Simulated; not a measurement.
Unnamed-code run on a (001) slab of MoSi2 (cut from a parent of space group no. 139; 6 atoms in the cell): self-consistent single point.

Method: PBE (plane waves, PAW; the unnamed code).

```yaml
crystal:
  lattice:
    - [3.19395, 0.00000, 0.00000]
    - [0.00000, 3.19395, 0.00000]
    - [0.00000, 0.00000, 20.48291]
  atoms:
    - { symbol: Si, position: [0.50000, 0.50000, 0.65825] }
    - { symbol: Si, position: [0.00000, 0.00000, 0.34175] }
    - { symbol: Mo, position: [0.00000, 0.00000, 0.59533] }
    - { symbol: Si, position: [0.00000, 0.00000, 0.46759] }
    - { symbol: Si, position: [0.50000, 0.50000, 0.53241] }
    - { symbol: Mo, position: [0.50000, 0.50000, 0.40466] }
```

Reference input (self-consistent single point, DFT, PBE, plane waves, default PAW files): basis.ecutwfc = 420 eV; kpoints.mp_grid.grid = 9 9 1; hamiltonian.xc = pbe; hamiltonian.pseudopotentials = {kind: paw} (the program's default PAW files); scf.occupations.method = gaussian; scf.occupations.width = 0.1 eV. This run's input differs from it in these lines:

Unnamed-code input:
```diff
@@ -16,3 +16,3 @@
   mp_grid:
-    grid: [9, 9, 1]
+    grid: [26, 26, 1]
 hamiltonian:
```

Output, abridged:

```
SCF iter   1: F=—  HF=-12455.292928 eV  |F-HF|=—  |Δ(HF+E_count)|=         —  Δρ=3.76e-3  dr2=8.37e-2  ethr=1.77e-3  ⟨swp⟩=10.0  Hψ=18545  notcnv=0
all-band conjugate gradients solve this SCF's bands
preconditioner: auto → LDOS
SCF iter   2: F=—  HF=-12455.288419 eV  |F-HF|=—  |Δ(HF+E_count)|=   4.51e-3  Δρ=1.29e-3  dr2=8.99e-3  ethr=1.90e-4  ⟨swp⟩=2.4  Hψ=4880  notcnv=0  defer=23
   [... lines left out ...]
SCF iter   4: F=—  HF=-12455.288258 eV  |F-HF|=—  |Δ(HF+E_count)|=   2.46e-4  Δρ=1.60e-4  dr2=1.38e-4  ethr=5.80e-6  ⟨swp⟩=2.7  Hψ=4868  notcnv=0  defer=23
SCF iter   5: F=—  HF=-12455.288254 eV  |F-HF|=—  |Δ(HF+E_count)|=   3.84e-6  Δρ=6.09e-5  dr2=3.63e-5  ethr=3.14e-7  ⟨swp⟩=2.7  Hψ=5371  notcnv=0  defer=23
SCF iter   6: F=—  HF=-12455.288401 eV  |F-HF|=—  |Δ(HF+E_count)|=   1.47e-4  Δρ=1.24e-5  dr2=6.47e-7  ethr=8.25e-8  ⟨swp⟩=2.3  Hψ=4084  notcnv=0  defer=22
SCF iter   7: F=-12455.288401 eV  HF=-12455.288401 eV  |F-HF|=4.45e-8  |Δ(HF+E_count)|=   2.42e-7  Δρ=3.01e-6  dr2=3.50e-8  ethr=2.27e-10  ⟨swp⟩=13.3  Hψ=17211  notcnv=0
SCF 1 converged in 7 iterations: F = -12455.288401 eV  dr2 = 3.50e-8
Free energy (F): -12455.288401 eV
Internal energy: -12455.271341 eV  (E = F + TS)
E sigma→0 (E₀):  -12455.279871 eV
Entropy (-TS):   -0.017060 eV (-2.843 meV/atom)
Fermi energy:    3.358836 eV
--- Forces (eV/Å), atoms counted from 1 ---
  atom   1  Si     0.00000000     0.00000000    -0.32226715
  atom   2  Si     0.00000000     0.00000000     0.32226715
  atom   3  Mo    -0.00000000     0.00000000     0.08981068
  atom   4  Si     0.00000000     0.00000000     0.08786496
  atom   5  Si     0.00000000     0.00000000    -0.08786496
  atom   6  Mo    -0.00000000     0.00000000    -0.08981068
--- Stress (GPa, compression-positive) ---
        0.417879       0.000000       0.000000
        0.000000       0.417879       0.000000
        0.000000       0.000000      -1.422577
  P = ⅓ Tr σ = -0.1956 GPa (-1.956 kbar)
  The stress holds the Pulay correction. Without it, at fixed plane waves, as pw.x and ABINIT print it: P = -0.2099 GPa
```

The run converged in 7 iterations. Against the reference run the free energy falls by 2.2 meV/atom and the largest force goes from 0.305 to 0.322 eV/Å.

The starting cell has typed, rounded lattice constants, without a prior relaxation at this level. The slab is cut from that crystal, and its faces are unrelaxed. Its lattice was rescaled by up to half a per cent. Spin polarisation is off.
